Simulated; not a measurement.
```yaml
crystal:
  lattice:
    - [3.13023, 0.00000, 0.00000]
    - [0.00000, 5.01815, 0.00000]
    - [0.00000, 0.00000, 29.56811]
  atoms:
    - { symbol: Al, position: [0.00000, 0.98251, 0.00030] }
    - { symbol: N, position: [0.00000, 0.35428, 0.00348] }
    - { symbol: Al, position: [0.50000, 0.48251, 0.03056] }
    - { symbol: N, position: [0.50000, 0.85428, 0.02738] }
    - { symbol: Zn, position: [0.50000, 0.97955, 0.09075] }
    - { symbol: O, position: [0.50000, 0.38744, 0.09070] }
    - { symbol: Zn, position: [0.00000, 0.49286, 0.12866] }
    - { symbol: O, position: [0.00000, 0.88947, 0.12979] }
    - { symbol: Zn, position: [0.00000, 0.99217, 0.19377] }
    - { symbol: O, position: [0.00000, 0.38885, 0.19266] }
    - { symbol: Zn, position: [0.50000, 0.49319, 0.22976] }
    - { symbol: O, position: [0.50000, 0.88898, 0.23080] }
    - { symbol: Zn, position: [0.50000, 0.99303, 0.29504] }
    - { symbol: O, position: [0.50000, 0.38907, 0.29406] }
    - { symbol: Zn, position: [0.00000, 0.49308, 0.33101] }
    - { symbol: O, position: [0.00000, 0.88899, 0.33192] }
    - { symbol: Zn, position: [0.00000, 0.99312, 0.39621] }
    - { symbol: O, position: [0.00000, 0.38907, 0.39534] }
    - { symbol: Zn, position: [0.50000, 0.49310, 0.43225] }
    - { symbol: O, position: [0.50000, 0.88903, 0.43309] }
    - { symbol: Zn, position: [0.50000, 0.99312, 0.49740] }
    - { symbol: O, position: [0.50000, 0.38906, 0.49657] }
    - { symbol: Zn, position: [0.00000, 0.49312, 0.53346] }
    - { symbol: O, position: [0.00000, 0.88906, 0.53429] }
    - { symbol: Zn, position: [0.00000, 0.99310, 0.59861] }
    - { symbol: O, position: [0.00000, 0.38903, 0.59777] }
    - { symbol: Zn, position: [0.50000, 0.49312, 0.63465] }
    - { symbol: O, position: [0.50000, 0.88907, 0.63552] }
    - { symbol: Zn, position: [0.50000, 0.99308, 0.69985] }
    - { symbol: O, position: [0.50000, 0.38899, 0.69894] }
    - { symbol: Zn, position: [0.00000, 0.49303, 0.73582] }
    - { symbol: O, position: [0.00000, 0.88907, 0.73680] }
    - { symbol: Zn, position: [0.00000, 0.99319, 0.80110] }
    - { symbol: O, position: [0.00000, 0.38898, 0.80006] }
    - { symbol: Zn, position: [0.50000, 0.49217, 0.83709] }
    - { symbol: O, position: [0.50000, 0.88885, 0.83819] }
    - { symbol: Zn, position: [0.50000, 0.99286, 0.90220] }
    - { symbol: O, position: [0.50000, 0.38947, 0.90107] }
    - { symbol: Zn, position: [0.00000, 0.47955, 0.94011] }
    - { symbol: O, position: [0.00000, 0.88744, 0.94016] }
```

Calculation: PBE (plane waves to 420 eV, PAW). Scalar-relativistic, without spin–orbit coupling; PBE gaps are too small against experiment. Its k-point mesh 8×5×1, Fermi–Dirac width 0.01 eV.

**Question.** This cell holds two materials in layers. Name them, and give its gap.

**Answer.** A (10-10) superlattice of 1 layers of AlN and 9 of ZnO (both in the wurtzite type), in-plane lattice that of AlN; the cell holds Al2N2Zn18O18.
strain of bulk ZnO held on this lattice, in plane and along the normal: -4.55 and -5.21 %, then +5.37 %
PBE gap of the superlattice over the mesh and listed points off it: 0.90 eV
